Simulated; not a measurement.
# Response to strain in Na

The parent structure is Na in the bcc (W type) structure (space group Im-3m, No. 229; relaxed with 0.1 eV smearing).

```yaml
crystal:
  lattice:
    - [-2.08673, 2.08673, 2.08673]
    - [2.08673, -2.08673, 2.08673]
    - [2.08673, 2.08673, -2.08673]
  atoms:
    - { symbol: Na, position: [0.00000, 0.00000, 0.00000] }
```

Cartesian axes are those of the cell as printed.

Strains are applied to the cell and any free atomic positions relax.

Level of theory: PBEsol, no spin-orbit coupling.

Notes on the quantities. pressure: mean of the normal stresses, compression positive; energy relative to the base: free energy F.

```tsv
case	shortest interatomic distance	pressure	energy relative to the base
base	6.830 bohr	0.0 GPa	0 meV/atom
uniaxial strain ε_zz = −3.00 %	[?]	0.3 GPa	+1.0 meV/atom
uniaxial strain ε_zz = −2.50 %	6.774 bohr	0.2 GPa	[?]
uniaxial strain ε_zz = −2.00 %	6.785 bohr	0.2 GPa	+0.4 meV/atom
uniaxial strain ε_zz = −0.50 %	6.819 bohr	0.0 GPa	0.0 meV/atom
uniaxial strain ε_zz = +0.50 %	6.841 bohr	0.0 GPa	0.0 meV/atom
uniaxial strain ε_zz = +1.00 %	6.853 bohr	-0.1 GPa	+0.1 meV/atom
uniaxial strain ε_zz = +2.00 %	6.876 bohr	-0.1 GPa	+0.4 meV/atom
uniaxial strain ε_zz = +2.50 %	6.887 bohr	-0.2 GPa	+0.6 meV/atom
uniaxial strain ε_zz = +3.00 %	6.899 bohr	-0.2 GPa	+0.9 meV/atom
```

Question: Some entries are withheld; estimate them.

Answer: 
- uniaxial strain ε_zz = −3.00 %, shortest interatomic distance: 6.762 bohr
- uniaxial strain ε_zz = −2.50 %, energy relative to the base: +0.7 meV/atom

Stability against distortions was not tested.
